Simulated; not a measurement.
Fluorite HgF2, treated with HSE06 (PAW).

Numerical settings: plane-wave cutoff 460 eV, 8×8×8 k mesh, Fermi–Dirac smearing 0.01 eV, scalar-relativistic PAW data made under PBE.

Cell (measured lattice):

```
CELL_PARAMETERS angstrom
      0.00000     2.77000     2.77000
      2.77000     0.00000     2.77000
      2.77000     2.77000     0.00000
ATOMIC_POSITIONS crystal
  Hg 0.00000 0.00000 0.00000
  F  0.25000 0.25000 0.25000
  F  0.75000 0.75000 0.75000
```

Task: Predict the band gap.

Result: 
band gap: 2.89 eV (on the SCF k mesh)

Note: cell and atoms aren't relaxed at this level (pressure 1.4 GPa).

Spin–orbit coupling is not included.

Computing time: around 90 core-seconds (rough).
